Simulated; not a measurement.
A structure of TiSe2 on TaSe2 (TaSe2 trigonal-prismatic (1H); TiSe2 octahedral (1T); facing Se atop Se, which symmetry holds and which is mostly a maximum against sliding; layers strained to one cell) off equilibrium:

```yaml
crystal:
  lattice:
    - [3.43743, 0.00000, 0.00000]
    - [-1.71871, 2.97690, 0.00000]
    - [0.00000, 0.00000, 27.56000]
  atoms:
    - { symbol: Se, position: [0.66667, 0.33333, 0.32656] }
    - { symbol: Ta, position: [0.33333, 0.66667, 0.38752] }
    - { symbol: Se, position: [0.66667, 0.33333, 0.44848] }
    - { symbol: Se, position: [0.66667, 0.33333, 0.56096] }
    - { symbol: Ti, position: [0.33333, 0.66667, 0.61720] }
    - { symbol: Se, position: [0.00000, 0.00000, 0.67344] }
```

Computed with PBE+D3(BJ) (plane waves to 420 eV, PAW). Spin–orbit coupling is left out; the runs are not spin-polarised. Its k-point mesh 15×15×1, Fermi–Dirac width 0.05 eV. A dipole correction is on.

What forces act on the atoms (eV/Å, in the order given)?


| atom | Fx | Fy | Fz |
|---|---|---|---|
| Se1 | 0.000 | 0.000 | -0.128 |
| Ta2 | 0.000 | 0.000 | 0.297 |
| Se3 | 0.000 | 0.000 | -0.458 |
| Se4 | 0.000 | 0.000 | 0.108 |
| Ti5 | 0.000 | 0.000 | -0.233 |
| Se6 | 0.000 | 0.000 | 0.413 |
